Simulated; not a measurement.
Starting geometry of a relaxation of a model of amorphous Si$_{24}$O$_{53}$Nb$_{2}$, as a machine-learned potential (CHGNet) left it. It is a model cell: composition and starting density were chosen by hand, and all elements were melted together.

```yaml
crystal:
  lattice:
    - [10.57497, 0.00000, 0.00000]
    - [0.00000, 10.57497, 0.00000]
    - [0.00000, 0.00000, 10.57497]
  atoms:
    - { symbol: Si, position: [0.43659, 0.33984, 0.20499] }
    - { symbol: Si, position: [0.85314, 0.73494, 0.40237] }
    - { symbol: Si, position: [0.90073, 0.95070, 0.57470] }
    - { symbol: Si, position: [0.49152, 0.39648, 0.53388] }
    - { symbol: Si, position: [0.45149, 0.92399, 0.57136] }
    - { symbol: Si, position: [0.00861, 0.28407, 0.90604] }
    - { symbol: Si, position: [0.30267, 0.32152, 0.96595] }
    - { symbol: Si, position: [0.17968, 0.99676, 0.48403] }
    - { symbol: Si, position: [0.35197, 0.04629, 0.03190] }
    - { symbol: Si, position: [0.88885, 0.05144, 0.04075] }
    - { symbol: Si, position: [0.96368, 0.34359, 0.40492] }
    - { symbol: Si, position: [0.25601, 0.27257, 0.42388] }
    - { symbol: Si, position: [0.19538, 0.67541, 0.11467] }
    - { symbol: Si, position: [0.33996, 0.85348, 0.82737] }
    - { symbol: Si, position: [0.57664, 0.67745, 0.45388] }
    - { symbol: Si, position: [0.12764, 0.96095, 0.19099] }
    - { symbol: Si, position: [0.79868, 0.46964, 0.88736] }
    - { symbol: Si, position: [0.13852, 0.65711, 0.82862] }
    - { symbol: Si, position: [0.48260, 0.62028, 0.19401] }
    - { symbol: Si, position: [0.61061, 0.10973, 0.14749] }
    - { symbol: Si, position: [0.98979, 0.43898, 0.68895] }
    - { symbol: Si, position: [0.54965, 0.69492, 0.92171] }
    - { symbol: Si, position: [0.52893, 0.43623, 0.81528] }
    - { symbol: Si, position: [0.97454, 0.59058, 0.28511] }
    - { symbol: O, position: [0.09966, 0.58942, 0.19909] }
    - { symbol: O, position: [0.74760, 0.10561, 0.07516] }
    - { symbol: O, position: [0.86446, 0.88317, 0.43883] }
    - { symbol: O, position: [0.38696, 0.40063, 0.86495] }
    - { symbol: O, position: [0.35594, 0.25611, 0.30651] }
    - { symbol: O, position: [0.28415, 0.95964, 0.92345] }
    - { symbol: O, position: [0.33890, 0.36753, 0.51677] }
    - { symbol: O, position: [0.05445, 0.97827, 0.57626] }
    - { symbol: O, position: [0.52071, 0.79107, 0.53847] }
    - { symbol: O, position: [0.33174, 0.38406, 0.10206] }
    - { symbol: O, position: [0.79756, 0.61448, 0.93850] }
    - { symbol: O, position: [0.49786, 0.01842, 0.08660] }
    - { symbol: O, position: [0.54311, 0.70680, 0.30578] }
    - { symbol: O, position: [0.85073, 0.23708, 0.40562] }
    - { symbol: O, position: [0.86339, 0.91507, 0.97269] }
    - { symbol: O, position: [0.41778, 0.76997, 0.92889] }
    - { symbol: O, position: [0.30764, 0.91524, 0.51201] }
    - { symbol: O, position: [0.49574, 0.47499, 0.24839] }
    - { symbol: O, position: [0.13153, 0.95765, 0.34369] }
    - { symbol: O, position: [0.33626, 0.66276, 0.17390] }
    - { symbol: O, position: [0.65940, 0.39767, 0.89287] }
    - { symbol: O, position: [0.54469, 0.04192, 0.52988] }
    - { symbol: O, position: [0.51732, 0.54349, 0.49983] }
    - { symbol: O, position: [0.53521, 0.58967, 0.80948] }
    - { symbol: O, position: [0.84995, 0.48429, 0.74013] }
    - { symbol: O, position: [0.80397, 0.07210, 0.58049] }
    - { symbol: O, position: [0.42771, 0.92552, 0.72436] }
    - { symbol: O, position: [0.55385, 0.25370, 0.15203] }
    - { symbol: O, position: [0.65073, 0.07306, 0.29485] }
    - { symbol: O, position: [0.00775, 0.72987, 0.85682] }
    - { symbol: O, position: [0.56471, 0.63449, 0.06378] }
    - { symbol: O, position: [0.01764, 0.30017, 0.75301] }
    - { symbol: O, position: [0.65322, 0.79766, 0.87273] }
    - { symbol: O, position: [0.96025, 0.14276, 0.94003] }
    - { symbol: O, position: [0.97609, 0.41594, 0.54050] }
    - { symbol: O, position: [0.23084, 0.14133, 0.49873] }
    - { symbol: O, position: [0.92369, 0.44614, 0.29569] }
    - { symbol: O, position: [0.98670, 0.65580, 0.43046] }
    - { symbol: O, position: [0.23529, 0.75893, 0.76229] }
    - { symbol: O, position: [0.19264, 0.62003, 0.96971] }
    - { symbol: O, position: [0.53743, 0.37099, 0.67773] }
    - { symbol: O, position: [0.58752, 0.29670, 0.45807] }
    - { symbol: O, position: [0.99001, 0.02342, 0.15424] }
    - { symbol: O, position: [0.10329, 0.53752, 0.73476] }
    - { symbol: O, position: [0.14994, 0.31645, 0.95638] }
    - { symbol: O, position: [0.36288, 0.18133, 0.96145] }
    - { symbol: O, position: [0.11456, 0.31084, 0.37393] }
    - { symbol: O, position: [0.85976, 0.69462, 0.24871] }
    - { symbol: O, position: [0.90308, 0.38288, 0.96340] }
    - { symbol: O, position: [0.24933, 0.04683, 0.14720] }
    - { symbol: O, position: [0.85960, 0.85812, 0.69241] }
    - { symbol: O, position: [0.73010, 0.67369, 0.47123] }
    - { symbol: O, position: [0.14364, 0.82086, 0.12793] }
    - { symbol: Nb, position: [0.83541, 0.78332, 0.85809] }
    - { symbol: Nb, position: [0.68739, 0.14495, 0.45666] }
```

Computed with PBE, scalar-relativistic without spin-orbit coupling (plane waves to 420 eV, PAW). Sampling: the zone centre alone; Fermi-Dirac width 0.02 eV; no spin polarisation. The cell may change its shape at fixed volume.

Cut-offs for bonds: Si-Si 2.60 Å, Si-O 1.90 Å, Si-Nb 2.78 Å, O-O 1.58 Å, O-Nb 2.53 Å, Nb-Nb 3.12 Å. Two cations that share two anions don't count as bonded, nor two that share one unless they lie closer than Si-Si 2.38 Å, Si-Nb 2.71 Å, Nb-Nb 3.04 Å.

Problem. What does the relaxation do?

Solution. The energy falls by 19 meV/atom in 16 steps, and the largest force component goes from 0.60 to 0.019 eV/Å. The run converged. Stress components of up to 0.9 GPa stay. Mean coordination at one set of cut-offs (metal atoms count anions alone where O, N, F or Cl are present): Si 4.00 to 4.00, O 2.00 to 2.00, Nb 5.00 to 5.00.

Problem. Which 12 atoms move most, and how (Å, apart from the cell's own change and a common shift)?

Solution. 
```tsv
atom	dx	dy	dz
O60	0.28	-0.24	-0.56
O34	0.42	0.18	-0.24
O58	0.01	0.24	0.45
O39	0.26	0.19	-0.31
O65	0.02	0.40	-0.04
O69	-0.06	0.30	0.25
O42	0.34	0.15	-0.10
O55	0.18	0.32	0.11
O43	0.04	-0.37	-0.09
O29	0.06	0.30	-0.19
O67	-0.17	-0.30	0.09
O48	-0.22	0.12	0.25
```
